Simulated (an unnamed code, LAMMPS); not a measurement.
## Ge well of 21 atomic layers along [001] in random Si0.3Ge0.7, interfaces graded over 4 layers

Cell 17.02 × 17.02 × 68.96 Å, Si134Ge730, 864 atoms. Prepared with LAMMPS with Tersoff's 1989 multicomponent potential (SiCGe.tersoff): minimisation of the atomic positions in a fixed cell, which this potential finds stretched (pressure -3.0 GPa). 

The positions were relaxed on in the same cell with PBE, support functions at accuracy medium on the grid of 370 eV run with the unnamed code. Basis: localised support functions (accuracy medium) on a full density matrix. k-points: zone centre alone; occupations: Fermi-Dirac, 0.010 eV; spin polarisation not allowed. No spin-orbit coupling.

Question: What does DFT change in the classical structure?

Answer: The energy falls by 0.4 meV an atom over 3 steps; atoms move by 0.037 Å root mean square, 0.07 Å at most.
```csv
quantity,classical minimum,after DFT steps
4-fold atoms (%),100.0,100.0
spread of bond angles (°),0.9,1.1
```
